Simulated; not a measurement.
Consider this model of amorphous Si33N50 on fcc Al (111). The frame is taken from a snapshot of dynamics held at 600 K (mean kinetic temperature of the stretch 705 K), run with the CHGNet potential and a short-range wall. N atoms were pushed apart under 1.9 Å during the dynamics, to hinder bonds among them. The film was packed at a set density and make-up, and crystal atoms are held in the hot stages. The stretch lasted under a few ps.

```
Al48N50Si33
1.0
    8.57429     0.00000     0.00000
    0.00000     9.90074     0.00000
    0.00000     0.00000    20.99619
Al Si N
48 33 50
Cartesian
  0.09848   1.67079   0.14609
  1.68890   4.21855  20.64224
  0.02567   6.69468   0.31767
  1.74789   9.05361  20.72549
  3.42451   1.69097  20.01470
  4.66868   4.33860  19.09265
  3.36861   6.66283   0.21907
  4.95325   9.34943  20.48430
  5.71360   2.21053   0.53110
  7.29387   4.10638   0.71198
  5.87849   6.46933  20.85608
  7.50130   9.26420  20.66947
  1.42900   0.82510   2.63359
  0.00000   3.30020   2.63359
  1.42900   5.77540   2.63359
  0.00000   8.25060   2.63359
  4.28710   0.82510   2.63359
  2.85810   3.30020   2.63359
  4.28710   5.77540   2.63359
  2.85810   8.25060   2.63359
  7.14520   0.82510   2.63359
  5.71620   3.30020   2.63359
  7.14520   5.77540   2.63359
  5.71620   8.25060   2.63359
  0.00000   0.00000   4.96730
  1.42900   2.47520   4.96730
  0.00000   4.95040   4.96730
  1.42900   7.42560   4.96730
  2.85810   0.00000   4.96730
  4.28710   2.47520   4.96730
  2.85810   4.95040   4.96730
  4.28710   7.42560   4.96730
  5.71620   0.00000   4.96730
  7.14520   2.47520   4.96730
  5.71620   4.95040   4.96730
  7.14520   7.42560   4.96730
  8.54925   1.84158   6.92335
  0.99251   3.96506   7.22603
  8.39685   6.56700   7.95096
  1.10936   9.53368   7.79635
  2.48634   1.78716   8.32434
  4.01781   4.04677   7.09940
  2.63767   7.34425   7.37294
  4.30338   9.41765   7.32448
  5.86471   1.48154   7.70291
  7.12630   3.56626   7.63067
  5.67914   6.29636   7.48373
  6.72985   8.91256   7.68177
  5.62441   6.49469  15.72212
  1.50163   4.18346  12.73280
  6.41855   2.38904  18.63292
  0.26680   5.69155  15.03149
  3.54261   2.40835  14.62097
  7.54884   9.16277  16.76710
  2.01956   3.60042  17.97809
  7.93324   5.19538  18.76772
  6.17422   4.20125  16.05621
  1.06263   8.10518  10.25674
  0.67918   1.95138  15.64416
  4.45048   1.44633  10.31476
  0.63920   1.02461  18.53563
  6.82779   2.31184  15.13508
  3.69424   6.46500  11.77135
  4.84803   7.90844  13.22833
  1.22310   1.39180  10.81132
  8.48627   4.24989  10.17181
  3.28034   5.26363  14.56268
  3.93328   7.51468  18.45454
  2.77210   3.92607  10.22500
  0.89348   7.42408  12.53143
  5.87182   0.84078  16.71872
  6.77498   6.82682  10.76399
  1.88100   0.07665  13.63008
  0.72075   7.74583  18.21377
  6.59757   7.78868  18.15656
  5.55687   4.32611  10.25565
  7.53787   8.91330  14.46224
  2.29432   5.68121  17.16644
  4.67806   0.85824  13.26819
  6.88642   0.68755  13.07855
  7.08728   1.78305  11.00700
  2.28334   7.36469  17.94929
  6.36578   8.07292  19.78987
  4.73977   5.00471  15.49601
  6.71531   7.17680   8.88765
  6.30901   4.12662  17.96190
  1.99859   5.52662  15.58299
  5.42456   4.47412   8.44127
  1.28564   0.06317   9.65004
  2.22757   7.44140  11.33971
  6.99133   5.11275  10.87596
  1.82044   5.95824   0.44094
  1.29365   9.18085   1.44876
  1.71043   0.83302  20.00830
  7.30997   5.48964  15.72751
  3.83496   5.94402   6.80856
  0.49547   9.37600  17.56025
  3.93097   4.96617  10.85675
  1.32938   4.70067  11.18007
  4.21852   0.77307   8.70932
  3.75556   6.47297  13.41932
  1.22047   2.16323  17.33095
  3.69195   9.31585  13.58647
  2.87712   2.33611  10.39952
  2.85540   3.81853  13.70682
  8.40221   2.34134  10.20516
  5.19056   7.45153  11.55540
  4.38683   0.88391   0.60055
  1.37063   1.10670  12.48904
  0.69598   4.38341  18.95129
  6.07697   7.70388  14.43429
  8.11367   7.67098  11.40110
  0.02705   4.76710   8.56714
  0.13874   6.56416   6.12119
  7.97039   6.73311  17.85037
  2.61212   3.76485   8.32530
  7.87195   1.71811  19.48499
  7.33344   5.49500  20.38333
  1.29347   7.52045   8.69074
  1.77303   9.04352   6.09099
  2.98244   3.53435  19.51833
  0.45703   8.18063  19.97082
  0.73113   8.47122  13.87592
  0.58812   3.32471   0.71248
  4.39855   6.11071  19.65997
  0.90051   5.78596  13.23012
  3.45813   8.45096  20.05529
  5.73513   2.67836  10.46929
  5.20208   7.19329  17.27661
  2.15252   1.21610  14.95865
  5.12862   2.67104  19.78555
```

All values below come from PBE, scalar-relativistic without spin-orbit coupling (plane waves to 420 eV, PAW). Sampling: a 2×2×1 Γ-centred mesh; Fermi-Dirac width 0.1 eV; no spin polarisation.

What static pressure (without the ions' kinetic part) does the frame have on this sampling and cutoff?

1.53 GPa

Which atoms bear the largest forces, and how large is the r.m.s. force component?

N99 (6.16 eV/Å along [0.06, -0.41, -0.91]), Si69 (5.33 eV/Å along [-0.42, 0.78, -0.47]), Si74 (4.97 eV/Å along [-0.26, 0.71, 0.66]), N82 (4.70 eV/Å along [0.42, -0.76, -0.49]), N104 (4.67 eV/Å along [-0.29, -0.94, 0.16]), Si56 (4.59 eV/Å along [-0.93, 0.26, -0.25]), N106 (4.19 eV/Å along [0.65, 0.76, 0.04]), N87 (4.13 eV/Å along [-0.95, 0.30, -0.10]). The r.m.s. component is 1.37 eV/Å.
